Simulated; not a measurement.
System: PbI2 (R-3m, No. 166). Method: PBE (PAW).

Settings: plane-wave cutoff 520 eV, 10×10×10 k mesh, Fermi–Dirac smearing 0.01 eV, scalar-relativistic PAW data made under PBE.

Computed at the level's own relaxed cell.

Estimate the lattice constant a and c axis length that the calculation returns.


- lattice constant a: 4.674 Å
- c axis length: 23.527 Å

Note: for a layered or molecular solid the relaxed cell lies over 5 % above the published volume, where the minimum can be shallow; the cell comes from a level without a dispersion term, which matters for the spacing of layers, chains or molecules; the volume lies 18 % above that of the published cell.

Spin–orbit coupling is not included; it can shift volumes and moduli of such heavy elements.

Static lattice: no zero-point or thermal effects.

The result took around 2.4 core-minutes (rough).
